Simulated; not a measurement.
Consider YN in the rock salt structure (space group Fm-3m, No. 225; a = 4.8561 Å).

Calculations: Kohn–Sham DFT with the PBEsol functional, run with PAW and 420 eV plane waves, no spin-orbit coupling.

Before the change:

```
Item                    Value
-------------------  --------
Pressure             0.00 GPa
Smallest direct gap   0.45 eV
```

It is then changed as follows: an isotropic linear strain of +1.64 %, atoms relaxed at fixed cell.

Q: How does this affect the pressure?

A: The pressure goes from zero to -7.54 GPa.

Q: What is the mean deformation potential ΔEg/Δln V of the fundamental gap, which is indirect (Γ to X) and not the direct gap listed above?

A: For the indirect gap, ΔEg/Δln V comes out as +1.8 eV: it opens from 0.08 to 0.16 eV.

Q: Estimate the effect on the smallest direct gap.

A: The smallest direct gap increases by 0.13 eV to 0.58 eV.

Whether these cells are dynamically stable was not tested. The base started in Pnma and relaxed to Fm-3m at this level. A zero or small gap of YN can be the functional's error rather than a property of the material.
